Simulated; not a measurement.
(Hf,Y)(O,F)O alloys, polar orthorhombic (Pca2_1) start, 24-atom cells

Cells and atoms relaxed. Order is of the mixed sites (0 random, negative unlike neighbours favoured); the cell with half Hf and half Y is a clustered arrangement, not a random one: its metal sites have order 0 in the first shell but -1 in the third. The other cells are quasi-random. Sheared cells and those that changed their type are left out. Enthalpies are against end members in the polar orthorhombic (Pca2_1) type. The polar orthorhombic (Pca2_1) type need not be the stable form of every end member, so that mixing against the stable forms can cost more.

All values below come from PBE (plane waves to 420 eV, PAW). No spin–orbit coupling; PBE gaps are too small against experiment.

```json
[
 {"site fractions": "Hf 0.125, Y 0.875, O 0.125, F 0.875", "space group": "P1", "order in the first shell": "-0.14", "volume (Å³/atom)": "13.68", "mixing enthalpy (meV a site of the first mixed sublattice)": "53", "PBE gap (eV)": "4.91"},
 {"site fractions": "Hf 0.250, Y 0.750, O 0.250, F 0.750", "space group": "P1", "order in the first shell": "-0.17", "volume (Å³/atom)": "13.39", "mixing enthalpy (meV a site of the first mixed sublattice)": "110", "PBE gap (eV)": "4.58"},
 {"site fractions": "Hf 0.500, Y 0.500, O 0.500, F 0.500", "space group": "P1", "order in the first shell": "0.00", "volume (Å³/atom)": "12.66", "mixing enthalpy (meV a site of the first mixed sublattice)": "179", "PBE gap (eV)": "4.47"},
 {"site fractions": "Hf 0.750, Y 0.250, O 0.750, F 0.250", "space group": "P1", "order in the first shell": "-0.17", "volume (Å³/atom)": "12.02", "mixing enthalpy (meV a site of the first mixed sublattice)": "154", "PBE gap (eV)": "4.39"},
 {"site fractions": "Hf 0.875, Y 0.125, O 0.875, F 0.125", "space group": "P1", "order in the first shell": "-0.14", "volume (Å³/atom)": "11.73", "mixing enthalpy (meV a site of the first mixed sublattice)": "95", "PBE gap (eV)": "4.31"}
]
```
